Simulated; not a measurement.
```xyz
24
Lattice="4.6905 4.6905 0.0000 -4.7020 4.7020 0.0000 0.0000 0.0000 6.1027" Properties=species:S:1:pos:R:3 pbc="T T T"
Ti     0.0000     0.0000    -0.1804
Ti     0.0000     0.0000     2.8945
Sn    -0.0057     4.6962     0.0147
Ti    -0.0057     4.6962     3.1121
Sn     2.3452     2.3452     1.5503
Ti     2.3452     2.3452     4.5748
Ti    -2.3510     2.3510     1.4451
Ti    -2.3510     2.3510     4.4519
O      1.4172     1.4172    -0.0604
O      1.3959     1.3959     3.1475
O      1.4557     6.1576     0.0401
O      1.4330     6.1350     3.0910
O      0.8977     3.7928     1.6288
O      0.9288     3.7617     4.5193
O     -3.7835     3.7835     1.5550
O     -3.7744     3.7744     4.6093
O     -0.9092     5.5996     1.6288
O     -0.9403     5.6307     4.5193
O     -0.9185     0.9185     1.5550
O     -0.9276     0.9276     4.6093
O      3.2732     3.2732    -0.0604
O      3.2945     3.2945     3.1475
O     -1.4672     3.2348     0.0401
O     -1.4445     3.2574     3.0910
```

Calculation: PBE (plane waves to 420 eV, PAW). Scalar-relativistic, without spin–orbit coupling; the runs are not spin-polarised. Its k-point mesh 4×4×4, Fermi–Dirac width 0.01 eV.

Task: Give the composition and order of this alloy cell, and its volume, bond lengths and gap.

Result: A 24-atom cell of (Sn,Ti)O2 started in the rutile structure, site fractions Sn 0.250, Ti 0.750, short-range order -0.33 among the nearest mixed sites of the first mixed sublattice (0 is random, a negative value favours unlike neighbours), space group Pmm2 at the end, an ordered arrangement that its symmetry holds.
- volume per atom: 11.22 Å³
- O–Ti bonds (within 1.22 times the sum of covalent radii): 1.994 Å on average, from 1.856 to 2.168 (36)
- O–Sn bonds (within 1.22 times the sum of covalent radii): 2.069 Å on average, from 2.049 to 2.086 (12)
- PBE gap over the mesh and listed points off it: 1.79 eV
